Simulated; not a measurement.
Subject: the energy change from cell B to cell A (net 1 Al taken out, other atoms rearranged, in a slab cell with nine atoms a plane). Reaction: cell B → cell A + Al (fcc). A negative value means that the right-hand side lies lower.

Cell A: a slab of Al (fcc, Fm-3m) cut along (111), 63 atoms, hexagonal cell of 8.57 Å (63.6 Å²), symmetry P3m1 within 0.02 Å, 14.1 Å thick under 16 Å of vacuum, in-plane vectors held at the crystal's; planes from bottom to top: Al9 × 6 | TiAl8; added, foreign or displaced atoms, within the planes: Ti bound to 9 Al at 2.77–2.85 Å; spin state with PBE: run without spin, k-point mesh 5×5×1.
```yaml
crystal:
  lattice:
    - [8.57134, 0.00000, 0.00000]
    - [4.28567, 7.42300, 0.00000]
    - [0.00000, 0.00000, 29.99694]
  atoms:
    - { symbol: Al, position: [0.99887, 0.00074, 0.26566] }
    - { symbol: Al, position: [0.33333, 0.00000, 0.26664] }
    - { symbol: Al, position: [0.66706, 0.00074, 0.26566] }
    - { symbol: Al, position: [0.99887, 0.33373, 0.26566] }
    - { symbol: Al, position: [0.33407, 0.33373, 0.26566] }
    - { symbol: Al, position: [0.66667, 0.33333, 0.26479] }
    - { symbol: Al, position: [0.00000, 0.66667, 0.26605] }
    - { symbol: Al, position: [0.33407, 0.66553, 0.26566] }
    - { symbol: Al, position: [0.66706, 0.66553, 0.26566] }
    - { symbol: Al, position: [0.10980, 0.11177, 0.34476] }
    - { symbol: Al, position: [0.44510, 0.11177, 0.34476] }
    - { symbol: Al, position: [0.77720, 0.11227, 0.34435] }
    - { symbol: Al, position: [0.11097, 0.44473, 0.34481] }
    - { symbol: Al, position: [0.44560, 0.44387, 0.34435] }
    - { symbol: Al, position: [0.77720, 0.44387, 0.34435] }
    - { symbol: Al, position: [0.11097, 0.77763, 0.34481] }
    - { symbol: Al, position: [0.44510, 0.77647, 0.34476] }
    - { symbol: Al, position: [0.77806, 0.77763, 0.34481] }
    - { symbol: Al, position: [0.88774, 0.22280, 0.42243] }
    - { symbol: Al, position: [0.22185, 0.22297, 0.42232] }
    - { symbol: Al, position: [0.55613, 0.22280, 0.42243] }
    - { symbol: Al, position: [0.88812, 0.55478, 0.42231] }
    - { symbol: Al, position: [0.22377, 0.55478, 0.42231] }
    - { symbol: Al, position: [0.55613, 0.55441, 0.42243] }
    - { symbol: Al, position: [0.88812, 0.89043, 0.42231] }
    - { symbol: Al, position: [0.22185, 0.88852, 0.42232] }
    - { symbol: Al, position: [0.55630, 0.88852, 0.42232] }
    - { symbol: Al, position: [0.99944, 0.00107, 0.50022] }
    - { symbol: Al, position: [0.33333, 0.00000, 0.50009] }
    - { symbol: Al, position: [0.66616, 0.00107, 0.50022] }
    - { symbol: Al, position: [0.99944, 0.33282, 0.50022] }
    - { symbol: Al, position: [0.33440, 0.33282, 0.50022] }
    - { symbol: Al, position: [0.66667, 0.33333, 0.50084] }
    - { symbol: Al, position: [0.00000, 0.66667, 0.49979] }
    - { symbol: Al, position: [0.33440, 0.66611, 0.50022] }
    - { symbol: Al, position: [0.66616, 0.66611, 0.50022] }
    - { symbol: Al, position: [0.11079, 0.11127, 0.57832] }
    - { symbol: Al, position: [0.44461, 0.11127, 0.57832] }
    - { symbol: Al, position: [0.77735, 0.11197, 0.57859] }
    - { symbol: Al, position: [0.11153, 0.44361, 0.57730] }
    - { symbol: Al, position: [0.44531, 0.44401, 0.57859] }
    - { symbol: Al, position: [0.77735, 0.44401, 0.57859] }
    - { symbol: Al, position: [0.11153, 0.77819, 0.57730] }
    - { symbol: Al, position: [0.44461, 0.77745, 0.57832] }
    - { symbol: Al, position: [0.77695, 0.77819, 0.57730] }
    - { symbol: Al, position: [0.88592, 0.22371, 0.65656] }
    - { symbol: Al, position: [0.22195, 0.22276, 0.65589] }
    - { symbol: Al, position: [0.55704, 0.22371, 0.65656] }
    - { symbol: Al, position: [0.88874, 0.55541, 0.65415] }
    - { symbol: Al, position: [0.22252, 0.55541, 0.65415] }
    - { symbol: Al, position: [0.55704, 0.55258, 0.65656] }
    - { symbol: Al, position: [0.88874, 0.88918, 0.65415] }
    - { symbol: Al, position: [0.22195, 0.88862, 0.65589] }
    - { symbol: Al, position: [0.55610, 0.88862, 0.65589] }
    - { symbol: Al, position: [0.99780, 0.00065, 0.73426] }
    - { symbol: Al, position: [0.33333, 0.00000, 0.73373] }
    - { symbol: Al, position: [0.66821, 0.00065, 0.73426] }
    - { symbol: Al, position: [0.99780, 0.33488, 0.73426] }
    - { symbol: Al, position: [0.33399, 0.33488, 0.73426] }
    - { symbol: Ti, position: [0.66667, 0.33333, 0.73131] }
    - { symbol: Al, position: [0.00000, 0.66667, 0.73063] }
    - { symbol: Al, position: [0.33399, 0.66447, 0.73426] }
    - { symbol: Al, position: [0.66821, 0.66447, 0.73426] }
```

Cell B: a slab of Al (fcc, Fm-3m) cut along (111), 64 atoms, hexagonal cell of 8.57 Å (63.6 Å²), symmetry P3m1 within 0.02 Å, 16.0 Å thick under 16 Å of vacuum, in-plane vectors held at the crystal's; planes from bottom to top: Al9 × 7 | Ti, its two faces unlike (dipole correction applied); added, foreign or displaced atoms, above the top plane: Ti bound to 3 Al at 2.59 Å; spin state with PBE: run without spin, k-point mesh 5×5×1.
```
Al63Ti
1.0
    8.57134     0.00000     0.00000
    4.28567     7.42300     0.00000
    0.00000     0.00000    31.99228
Al Ti
63 1
Direct
  0.00003   0.00003   0.24841
  0.33327   0.00003   0.24841
  0.66655   0.00024   0.24845
  0.00003   0.33327   0.24841
  0.33369   0.33369   0.24761
  0.66595   0.33369   0.24761
  0.00024   0.66655   0.24845
  0.33369   0.66595   0.24761
  0.66655   0.66655   0.24845
  0.11111   0.11111   0.32248
  0.44433   0.11174   0.32232
  0.77727   0.11174   0.32232
  0.11174   0.44433   0.32232
  0.44444   0.44444   0.32200
  0.77727   0.44433   0.32232
  0.11174   0.77727   0.32232
  0.44433   0.77727   0.32232
  0.77778   0.77778   0.32244
  0.88822   0.22255   0.39555
  0.22255   0.22255   0.39555
  0.55521   0.22291   0.39550
  0.88901   0.55532   0.39530
  0.22291   0.55521   0.39550
  0.55521   0.55521   0.39550
  0.88901   0.88901   0.39530
  0.22255   0.88822   0.39555
  0.55532   0.88901   0.39530
  0.99971   0.99971   0.46863
  0.33392   0.99971   0.46863
  0.66647   0.00039   0.46893
  0.99971   0.33392   0.46863
  0.33332   0.33332   0.46902
  0.66670   0.33332   0.46902
  0.00039   0.66647   0.46893
  0.33332   0.66670   0.46902
  0.66647   0.66647   0.46893
  0.11111   0.11111   0.54160
  0.44473   0.11063   0.54238
  0.77797   0.11063   0.54238
  0.11063   0.44473   0.54238
  0.44444   0.44444   0.54186
  0.77797   0.44473   0.54238
  0.11063   0.77797   0.54238
  0.44473   0.77797   0.54238
  0.77778   0.77778   0.54254
  0.88996   0.22169   0.61435
  0.22169   0.22169   0.61435
  0.55650   0.22033   0.61448
  0.88826   0.55681   0.61665
  0.22033   0.55650   0.61448
  0.55650   0.55650   0.61448
  0.88826   0.88826   0.61665
  0.22169   0.88996   0.61435
  0.55681   0.88826   0.61665
  0.00008   0.00008   0.68883
  0.33318   0.00008   0.68883
  0.66501   0.00331   0.69352
  0.00008   0.33318   0.68883
  0.32837   0.32837   0.68702
  0.67660   0.32837   0.68702
  0.00331   0.66501   0.69352
  0.32837   0.67660   0.68702
  0.66501   0.66501   0.69352
  0.44444   0.44444   0.74745
```

Reference: Al (fcc, Fm-3m), 9 atoms in the cell, the relaxed perfect crystal repeated, atoms not moved again, k-point mesh 5×5×15 on the run's own vectors.

Plane-wave PAW calculations with the program, its PAW set soft_1, cutoff 420 eV, 500 eV for r2SCAN. The structures are at rest with PBE, within the held lattices; other levels are single points on them. Neutral cells; Fermi-Dirac smearing of at most 0.10 eV in the solids, energies taken to zero width. The lattices are those relaxed with PBE, so at other levels the solids can be strained, which adds to the spread. Larger cells are relaxed from a start prepared with the learned potential CHGNet, on a coarser mesh till forces fall under 0.03 eV/Å, which some starts already meet. A dispersion term (D3(BJ), or D4 for r2SCAN) was computed beside these levels and is taken off wherever the name lacks it. Space groups of crystals are read within 0.01 Å. No zero-point or thermal terms. Cells are local rest points, mostly with their start's symmetry. No correction for cell size. Cell A has symmetry P3m1 within 0.02 Å and got no random move, so less symmetric positions, which may lie lower, weren't tried. Cell B has symmetry P3m1 within 0.02 Å and got no random move, so less symmetric positions, which may lie lower, weren't tried.

What value does r2SCAN give?

-3.24 eV, for cell B → cell A + Al (fcc).

How does the value move with the functional?


| Functional | value (eV) | less r2SCAN |
|---|---|---|
| PBE | -2.91 | 0.33 |

The levels shown span 0.33 eV, from r2SCAN (-3.24) to PBE (-2.91).
